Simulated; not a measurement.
System: zinc-blende KBr (model structure). Method: PBE-D3(BJ) (PAW).

Run with plane-wave cutoff 500 eV, 8×8×8 k mesh, gaussian smearing 0.02 eV, scalar-relativistic PAW data made under PBE.

Cell (relaxed at this level):

```xyz
2
Lattice="0.0000 3.6574 3.6574 3.6574 0.0000 3.6574 3.6574 3.6574 0.0000" Properties=species:S:1:pos:R:3 pbc="T T T"
K      0.0000     0.0000     0.0000
Br     1.8287     1.8287     1.8287
```

Give the computed band gap.


band gap: 4.33 eV (on the SCF k mesh)

Note: the cell keeps the symmetry of its start, so it can be a saddle point.

Spin–orbit coupling is not included.

Static lattice: no zero-point or thermal effects.

The result took about 18 core-seconds (a rough figure).

A model structure was made by putting elements into a prototype or built by hand; it is no filed structure, need not be a known phase, and can be a saddle point held by its symmetry.
